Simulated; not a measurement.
```
CELL_PARAMETERS angstrom
      4.39963     0.00000     0.00000
      0.00000     4.39963     0.00000
      0.00000     0.00000    18.49213
ATOMIC_POSITIONS crystal
  Ga 0.00000 0.00000 0.99091
  Sb 0.50000 0.00000 0.07384
  In 0.50000 0.50000 0.16964
  As 0.00000 0.50000 0.25270
  In 0.00000 0.00000 0.33618
  As 0.50000 0.00000 0.41910
  In 0.50000 0.50000 0.50238
  As 0.00000 0.50000 0.58537
  In 0.00000 0.00000 0.66857
  As 0.50000 0.00000 0.75160
  In 0.50000 0.50000 0.83470
  As 0.00000 0.50000 0.91843
```

Level of theory: PBE (plane waves to 420 eV, PAW). No spin–orbit coupling; with elements this heavy it can move edges by tenths of an eV. Its k-point mesh 7×7×2, Fermi–Dirac width 0.01 eV.

**Question.** This cell holds two materials in layers. Name them, and give its PBE gap as sampled on this mesh.

**Answer.** A (001) superlattice of 1 double layers of GaSb and 5 of InAs (both in the zinc blende type), in-plane lattice that of GaSb; the cell holds Ga1Sb1In5As5; its two interfaces are unlike. The gap is an upper bound: the highest valence state found lies off Γ, and the mesh is coarse for such steep bands, so between its points the gap may be smaller or closed.
```
Quantity                                                                                Result
-----------------------------------------------------------------------  ---------------------
strain of bulk InAs held on this lattice, in plane and along the normal  +0.57 %, then -0.71 %
PBE gap of the superlattice over the mesh and listed points off it                     0.05 eV
```
